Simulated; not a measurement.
Cell and atoms of amorphous W$_{24}$C$_{12}$N$_{12}$: The frame is taken from the quench, at a set temperature of 300 K (mean kinetic temperature of the stretch 328 K), run with the CHGNet potential and a short-range wall. N atoms were pushed apart under 1.9 Å during the dynamics, to hinder bonds among them. The volume is set by the preparation, not predicted. It is a model cell: composition and starting density were chosen by hand, and all elements were melted together. Levels lie close to the Fermi energy in this frame, and no moments were tried. The stretch lasted under a few ps.

```xyz
48
Lattice="8.0991 0.0000 0.0000 0.0000 8.0991 0.0000 0.0000 0.0000 8.0991" Properties=species:S:1:pos:R:3 pbc="T T T"
W      1.2387     5.0709     7.3000
W      6.5416     5.4980     1.1693
W      3.6045     7.6337     3.4477
W      6.8685     0.7528     5.4844
W      1.2627     1.2512     3.7403
W      1.0146     4.2065     4.3775
W      1.8709     2.1935     1.0295
W      2.0465     2.1216     6.2666
W      1.6219     7.6915     0.1438
W      3.8232     5.7706     5.3399
W      7.4637     1.3760     0.2804
W      4.6494     2.8979     5.4004
W      6.4645     6.4052     6.6897
W      0.6943     6.6636     2.6300
W      6.2162     0.3392     2.3970
W      6.1757     5.8391     3.8970
W      4.0706     2.1986     2.7927
W      0.9137     7.1535     5.5063
W      3.5884     5.0423     2.2050
W      6.6314     3.2159     2.6598
W      7.1030     3.5477     6.5988
W      4.4430     7.2405     0.2538
W      4.9952     1.9012     7.9820
W      4.3642     4.5428     7.6262
C      5.5392     4.7704     5.9672
C      7.6405     4.8763     2.8172
C      7.7463     7.8283     3.8999
C      2.2320     6.0731     3.9090
C      5.0622     6.7662     2.1492
C      2.8489     4.0542     6.1095
C      0.7775     3.0986     7.7635
C      4.7711     4.0502     3.5911
C      0.1399     6.2360     0.4920
C      3.2552     1.3387     4.5581
C      7.9802     5.2343     5.8126
C      6.3452     3.4922     0.4908
N      5.2109     7.2656     5.0889
N      0.3221     2.4148     5.1422
N      2.9902     5.7865     0.4593
N      3.1183     0.9974     7.8210
N      5.8992     1.8009     4.0144
N      3.6866     3.2654     0.9921
N      7.9803     1.7477     2.0856
N      0.4286     0.5681     6.8539
N      1.9519     0.1034     2.0350
N      1.9984     3.0901     2.8681
N      5.9362     0.2291     7.3296
N      2.4859     6.8359     6.6077
```

Calculation: PBE, scalar-relativistic without spin-orbit coupling (plane waves to 420 eV, PAW). Sampling: one k-point at (1/4, 1/4, 1/4); Fermi-Dirac width 0.1 eV; no spin polarisation. One k-point is coarse where levels lie close to the Fermi energy, as here: forces can move by some tenths of an eV/Å on a denser mesh.

### Question
What static pressure (without the ions' kinetic part) does the frame have on this sampling and cutoff?

### Answer
9.87 GPa

### Question
Give the DFT forces beside those of the CHGNet potential, and the mean absolute difference of the components.

### Answer

```csv
atom,Fx,Fy,Fz,Fx CHGNet,Fy CHGNet,Fz CHGNet
W1,3.37,-0.75,0.79,1.57,-0.64,-0.01
W2,-1.31,-0.32,-0.74,-1.04,0.19,-0.45
W3,-0.41,1.59,0.41,-0.37,0.24,-0.42
W4,-1.60,0.91,0.32,-0.64,0.49,0.19
W5,-0.13,-1.21,-1.19,0.38,0.16,-0.51
W6,0.06,0.85,-0.08,0.19,0.83,-0.37
W7,0.53,-0.54,1.91,0.94,-0.41,1.16
W8,1.24,-0.66,-0.60,0.36,-0.03,0.13
W9,0.82,-1.05,0.23,0.00,-0.39,-0.13
W10,-1.74,-0.70,-0.87,-1.32,0.07,-0.13
W11,-0.48,0.89,-2.87,-0.38,0.63,-1.69
W12,-1.16,-0.50,-1.31,-0.11,-0.33,-0.67
W13,0.47,0.49,0.10,0.34,0.42,0.10
W14,0.54,-0.65,-0.96,-0.32,-0.94,0.03
W15,-0.43,-0.03,1.81,0.74,0.47,1.05
W16,-2.86,0.62,-0.63,-0.61,0.24,0.22
W17,0.33,1.86,0.77,-0.11,0.46,-0.04
W18,-0.48,-0.76,-1.41,-0.59,-0.64,-1.71
W19,-0.41,0.71,1.69,0.08,0.31,1.52
W20,-0.01,-1.09,-1.63,-1.17,-1.15,-0.26
W21,0.26,-1.23,0.12,0.20,-0.86,-0.08
W22,-0.17,0.28,0.54,-0.79,0.69,-0.06
W23,-1.15,0.98,0.89,-1.02,0.37,0.37
W24,0.54,-0.77,2.21,0.47,-0.29,1.07
C25,0.34,-0.79,-1.58,0.12,-0.88,-1.14
C26,2.62,-0.29,1.22,2.30,0.14,0.84
C27,-0.99,-0.22,-0.85,-0.53,0.16,-0.19
C28,0.23,-1.11,-0.88,0.25,-0.72,-0.35
C29,-0.09,-1.39,0.59,-0.24,-1.06,0.74
C30,-0.72,-1.31,-0.62,-0.28,-0.81,-0.33
C31,-0.48,-0.65,0.91,-0.48,0.06,0.26
C32,0.97,-0.04,0.22,0.14,0.39,-0.21
C33,0.07,0.92,0.22,0.25,0.96,0.11
C34,-0.33,0.16,0.27,-0.39,0.00,0.55
C35,0.57,1.76,-1.93,0.50,0.97,-1.21
C36,-0.64,0.41,0.66,-0.22,-0.25,0.29
N37,0.67,1.35,-0.35,0.05,0.87,-0.39
N38,-0.73,0.29,0.62,-1.01,0.30,0.32
N39,-1.25,0.06,0.37,-0.98,0.27,0.33
N40,-0.65,0.80,0.03,0.37,-0.03,-0.03
N41,0.13,-0.07,-0.18,-0.02,-0.16,-0.47
N42,-0.53,-0.68,0.23,-0.48,-0.39,0.34
N43,0.92,0.76,2.29,0.40,0.22,1.56
N44,0.86,-0.42,-0.86,0.63,-0.27,-0.70
N45,1.43,0.67,1.24,0.95,0.58,0.67
N46,0.74,0.68,0.01,0.59,0.21,0.17
N47,0.84,-0.14,-0.32,0.16,-0.35,0.01
N48,0.19,0.37,-0.82,1.11,-0.11,-0.49
```
(forces in eV/Å)
Mean absolute difference 0.465 eV/Å against an r.m.s. DFT component of 1.00 eV/Å.
